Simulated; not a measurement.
The parent structure is HfO₂ (space group P4_2/nmc, No. 137).

Space group P4₂/nmc, origin choice 1 (No. 137); a = b = 3.568 Å, c = 5.167 Å, α = β = γ = 90.00°

| atom | site | symmetry | x | y | z |
|---|---|---|---|---|---|
| Hf | 2a | -4m2 | 0.0000 | 0.0000 | 0.0000 |
| O | 4d | 2mm. | 0.0000 | 0.5000 | 0.2001 |

Levels (PAW, earlier PAW set): PBEsol (420 eV, scalar-relativistic without spin-orbit coupling); r2SCAN (500 eV, no spin-orbit coupling); HSE06 (420 eV, no SOC).

One geometry, relaxed with PBEsol, under each level:

| level | band gap | lowest conduction level above the VBM at special points | pressure |
|---|---|---|---|
| PBEsol | 4.57 eV | Γ 4.57 eV; X 5.02 eV; R 5.18 eV; Z 5.29 eV | 0.00 GPa |
| r2SCAN | … | … | … |
| HSE06 | 6.34 eV | Γ 6.34 eV; X 6.80 eV; R 6.99 eV | – |

**Question.** Give the withheld r2SCAN results.

**Answer.** 
- r2SCAN, band gap: 5.22 eV
- r2SCAN, lowest conduction level above the VBM at special points: Γ 5.22 eV; X 5.62 eV; R 5.77 eV; Z 5.91 eV
- r2SCAN, pressure: 2.11 GPa

Single points use the geometry relaxed with PBEsol. Their cutoffs differ, which shifts pressures a little. The hybrid gap comes from the SCF mesh plus the semilocal run's edge points and a few special points and is an upper bound. With Hf present, leaving out spin-orbit coupling can change the band edges. No phonon test of stability was made. This is not the structure that HfO2 has at room temperature and ambient pressure.
